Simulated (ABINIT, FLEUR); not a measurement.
An ABINIT input for a self-consistent single point of ZnCu2GeS4 (I-4, 8 atoms in the cell) (DFT, PBE, plane waves, PAW (JTH v2.0 PBE PAW)):

```
# ZnCu2GeS4, JTH v2.0 PBE PAW
pp_dirpath "./"
pseudos "Cu.GGA_PBE-JTH.xml, Zn.GGA_PBE-JTH.xml, Ge.GGA_PBE-JTH.xml, S.GGA_PBE-JTH.xml"
acell 3*1.0 Angstrom
rprim
        -2.7011540000    2.7011540000    5.4107700000
         2.7011540000   -2.7011540000    5.4107700000
         2.7011540000    2.7011540000   -5.4107700000
natom 8
ntypat 4
znucl 29 30 32 16
typat 1 1 2 3 4 4 4 4
xcart
         0.0000000000    0.0000000000    0.0000000000
        -0.0000000000    5.1044412804    5.1124367117
         5.1044412804   -0.0000000000    5.1124367117
         0.0000000000   -0.0000000000   10.2248734233
         2.6134739356    2.6236828181    7.6073058270
         2.4909673449    2.4807584623   -2.6175675964
         2.6236828181   -2.6134739356   12.8424410197
         2.4807584623    7.7179152160    2.6175675964
ecut 30
pawecutdg 60
pawxcdev 0
ixc 11
occopt 3
tsmear 0.00367493
nband 55
kptopt 1
ngkpt 4 4 4
nshiftk 1
shiftk 0 0 0
nstep 60
tolvrs 1.0e-12
prtwf 0
prtden 0
prtvol 1
```

Give the FLEUR input for the same structure, mesh, smearing and functional.

This is the input that was run; spellings and numerical settings could be chosen otherwise.

Input of the input generator:

```
ZnCu2GeS4
&input film=f /
-0.4078223130 0.4078223130 0.8169222252
0.4078223130 -0.4078223130 0.8169222252
0.4078223130 0.4078223130 -0.8169222252
12.5163364486
1.0 1.0 1.0

8
29 0.0000000000 -0.0000000000 -0.0000000000
29 0.7500000000 0.2500000000 0.5000000000
30 0.2500000000 0.7500000000 0.5000000000
32 0.5000000000 0.5000000000 -0.0000000000
16 0.6290000000 0.6280000000 0.5130000000
16 0.1150000000 0.1160000000 0.4870000000
16 0.3720000000 0.8850000000 0.0010000000
16 0.8840000000 0.3710000000 0.9990000000

&comp jspins=1 /
&kpt div1=4 div2=4 div3=4 gamma=t /
&end /
```

```xml
<?xml version="1.0" encoding="UTF-8" standalone="no"?>
<fleurInput fleurInputVersion="0.39">
   <comment>
      ZnCu2GeS4                                                                                           
   </comment>
   <calculationSetup>
      <cutoffs Kmax="4.1" Gmax="12.3" GmaxXC="12.3" numbands="0"/>
      <scfLoop itmax="100" minDistance="0.00001" maxIterBroyd="40" imix="Anderson" alpha="0.05" precondParam="0.0" spinf="2.0"/>
      <coreElectrons ctail="T" frcor="F" kcrel="0" coretail_lmax="0"/>
      <xcFunctional name="pbe" relativisticCorrections="F"/>
      <magnetism jspins="1"/>
      <soc l_soc="F" theta="0.0" phi="0.0" spav="F"/>
      <expertModes spex="0" secvar="F"/>
      <geometryOptimization l_f="T" forcealpha="1.0" forcemix="BFGS" epsdisp="0.00001" epsforce="0.00001"/>
      <ldaU l_linMix="F" mixParam="0.05" spinf="1.0"/>
   </calculationSetup>
   <cell>
      <bzIntegration valenceElectrons="72.0" mode="hist" fermiSmearingEnergy="0.00367493">
         <kPointListSelection listName="default-1"/>
         <!-- k-points included here -->
         <xi:include xmlns:xi="http://www.w3.org/2001/XInclude" href="kpts.xml"> </xi:include>
      </bzIntegration>
      <!-- symmetry operations included here -->
      <xi:include xmlns:xi="http://www.w3.org/2001/XInclude" href="sym.xml"> </xi:include>
      <bulkLattice scale="1.0">
         <bravaisMatrix>
            <row-1>   -5.1044412807542576     5.1044412807542576    10.2248734229421778</row-1>
            <row-2>    5.1044412807542576    -5.1044412807542576    10.2248734229421778</row-2>
            <row-3>    5.1044412807542576     5.1044412807542576   -10.2248734229421778</row-3>
         </bravaisMatrix>
      </bulkLattice>
   </cell>
   <atomSpecies>
      <species name="Copper (Cu)" element="Cu" atomicNumber="29">
         <mtSphere radius="2.43" gridPoints="857" logIncrement="0.014"/>
         <atomicCutoffs lmax="10" lnonsphr="8"/>
         <electronConfig flipSpins="F">
            <coreConfig>(1s1/2) (2s1/2) (2p1/2) (2p3/2) (3s1/2) (3p1/2) (3p3/2)</coreConfig>
            <valenceConfig>(4s1/2) (3d3/2) (3d5/2)</valenceConfig>
            <stateOccupation state="(4s1/2)" spinUp="0.5" spinDown="0.5"/>
         </electronConfig>
         <energyParameters s="4" p="4" d="3" f="4"/>
         <lo type="HELO" l="2" n="4" eDeriv="0"/>
      </species>
      <species name="Zinc (Zn)" element="Zn" atomicNumber="30">
         <mtSphere radius="2.44" gridPoints="859" logIncrement="0.014"/>
         <atomicCutoffs lmax="10" lnonsphr="8"/>
         <electronConfig flipSpins="F">
            <coreConfig>(1s1/2) (2s1/2) (2p1/2) (2p3/2) (3s1/2) (3p1/2) (3p3/2)</coreConfig>
            <valenceConfig>(4s1/2) (3d3/2) (3d5/2)</valenceConfig>
         </electronConfig>
         <energyParameters s="4" p="4" d="3" f="4"/>
         <lo type="HELO" l="2" n="4" eDeriv="0"/>
      </species>
      <species name="Germanium (Ge)" element="Ge" atomicNumber="32">
         <mtSphere radius="2.56" gridPoints="903" logIncrement="0.014"/>
         <atomicCutoffs lmax="10" lnonsphr="8"/>
         <electronConfig flipSpins="F">
            <coreConfig>(1s1/2) (2s1/2) (2p1/2) (2p3/2) (3s1/2) (3p1/2) (3p3/2)</coreConfig>
            <valenceConfig>(4s1/2) (3d3/2) (3d5/2) (4p1/2) (4p3/2)</valenceConfig>
            <stateOccupation state="(4p1/2)" spinUp="0.3333333333333" spinDown="0.3333333333333"/>
            <stateOccupation state="(4p3/2)" spinUp="0.6666666666667" spinDown="0.6666666666667"/>
         </electronConfig>
         <energyParameters s="4" p="4" d="3" f="4"/>
         <lo type="HELO" l="2" n="4" eDeriv="0"/>
      </species>
      <species name="Sulfur (S)" element="S" atomicNumber="16">
         <mtSphere radius="1.58" gridPoints="559" logIncrement="0.02"/>
         <atomicCutoffs lmax="6" lnonsphr="4"/>
         <electronConfig flipSpins="F">
            <coreConfig>(1s1/2) (2s1/2) (2p1/2) (2p3/2)</coreConfig>
            <valenceConfig>(3s1/2) (3p1/2) (3p3/2)</valenceConfig>
            <stateOccupation state="(3p1/2)" spinUp="0.6666666666667" spinDown="0.6666666666667"/>
            <stateOccupation state="(3p3/2)" spinUp="1.3333333333333" spinDown="1.3333333333333"/>
         </electronConfig>
         <energyParameters s="3" p="3" d="3" f="4"/>
      </species>
   </atomSpecies>
   <atomGroups>
      <atomGroup species="Copper (Cu)">
         <relPos label="                   1">.0000000000 .0000000000 .0000000000</relPos>
         <force calculate="T" relaxXYZ="TTT"/>
      </atomGroup>
      <atomGroup species="Copper (Cu)">
         <relPos label="                   2">-1.000/4.000 1.000/4.000 1.000/2.000</relPos>
         <force calculate="T" relaxXYZ="TTT"/>
      </atomGroup>
      <atomGroup species="Zinc (Zn)">
         <relPos label="                   3">1.000/4.000 -1.000/4.000 1.000/2.000</relPos>
         <force calculate="T" relaxXYZ="TTT"/>
      </atomGroup>
      <atomGroup species="Germanium (Ge)">
         <relPos label="                   4">1.000/2.000 1.000/2.000 .0000000000</relPos>
         <force calculate="T" relaxXYZ="TTT"/>
      </atomGroup>
      <atomGroup species="Sulfur (S)">
         <relPos label="                   5">-.3710000000 -.3720000000 -.4870000000</relPos>
         <relPos label="                   6">.1150000000 .1160000000 .4870000000</relPos>
         <relPos label="                   7">.3720000000 -.1150000000 .0010000000</relPos>
         <relPos label="                   8">-.1160000000 .3710000000 -.0010000000</relPos>
         <force calculate="T" relaxXYZ="TTT"/>
      </atomGroup>
   </atomGroups>
   <output dos="F" band="F" slice="F">
      <checks vchk="F" cdinf="F"/>
      <bandDOS minEnergy="-.5*Htr" maxEnergy="0.5*Htr" sigma="0.015" storeEVData="T"/>
      <vacuumDOS vacdos="F" integ="F" star="F" nstars="0" locx1="0.0" locy1="0.0" locx2="0.0" locy2="0.0" nstm="0" tworkf="0.0"/>
      <unfoldingBand unfoldBand="F" supercellX="1" supercellY="1" supercellZ="1"/>
      <plotting iplot="0" polar="F">
         <plot TwoD="T" vec1="  1.0  0.0  0.0" vec2="  0.0  1.0  0.0" vec3="  0.0  0.0  1.0" zero="  0.0  0.0  0.0" file="plot"/>
      </plotting>
      <chargeDensitySlicing numkpt="0" minEigenval="0.0" maxEigenval="0.0" nnne="0" pallst="F"/>
      <specialOutput eonly="F"/>
      <magneticCircularDichroism mcd="F" energyLo="-10.0" energyUp="0.0"/>
   </output>
  <!-- We include the file relax.xml here to enable relaxations (see documentation) -->
  <xi:include xmlns:xi="http://www.w3.org/2001/XInclude" href="relax.xml"> <xi:fallback/> </xi:include>
</fleurInput>
```

Basis settings and potentials, where a program has them, do not carry over. This input uses DFT, PBE, all-electron FLAPW (FLEUR), scalar-relativistic valence.

The starting cell was generated: these elements placed on a structure prototype, without a prior relaxation; it need not be a known phase or ordering of this composition. Its lattice was rescaled by a random factor within 2.5 % of one.
